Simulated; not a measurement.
Subject: the formation energy of Ga2BiN (P-4m2) from the elements. Reaction: 2 Ga (Cmce) + Bi (R-3m) + 1/2 N2 (gas) → Ga2BiN (P-4m2). The sign is products less reactants. The value is per atom of the solid.

Ga2BiN (P-4m2), 4 atoms in the cell; this is a structure built by hand that this text hasn't matched to a measured one, k-point mesh 12×12×10 on the run's own vectors.
```
BiGa2N
1.0
    3.22769     0.00000     0.00000
    0.00000     3.22769     0.00000
    0.00000     0.00000     7.85994
Ga N Bi
2 1 1
Cartesian
  1.61384   0.00000   1.17511
  0.00000   1.61384   6.68482
  0.00000   0.00000   0.00000
  1.61384   1.61384   3.92997
```

Ga (Cmce), 4 atoms in the cell, k-point mesh 16×16×14 on the run's own vectors. Conventional cell: a = 4.593 Å, b = 7.736 Å, c = 4.577 Å, α = β = γ = 90.00°.

Bi (R-3m), 2 atoms in the cell, k-point mesh 16×16×16 on the run's own vectors. Conventional cell: a = b = 4.580 Å, c = 12.190 Å, α = β = 90.00°, γ = 120.00°.

An isolated N2 molecule (singlet) in a box of 11 × 11 × 13 Å.

Computed with an electronic-structure code (plane waves, PAW), its PAW set soft_1, cutoff 420 eV. The structures are at rest with PBE; other levels are single points on them. Neutral cells; Fermi-Dirac smearing of at most 0.10 eV in the solids, energies taken to zero width. The lattices are those relaxed with PBE, so at other levels the solids can be strained, which adds to the spread. Only PBE+D3(BJ) includes a dispersion term. No zero-point or thermal terms. The runs are scalar-relativistic, without spin-orbit coupling.

Levels: PBE, PBE+D3(BJ), LDA, PBEsol, RPBE.

Q: Do the levels agree on the sign?

A: uphill: PBE (0.11), PBE+D3(BJ) (0.07), PBEsol (0.05), RPBE (0.17); too close to call: LDA (-0.01) (values in eV/atom; within 0.02 eV/atom of zero counts as too close to call). The levels span 0.18 eV/atom, from LDA (-0.01) to RPBE (0.17).

The program is a first-principles code.
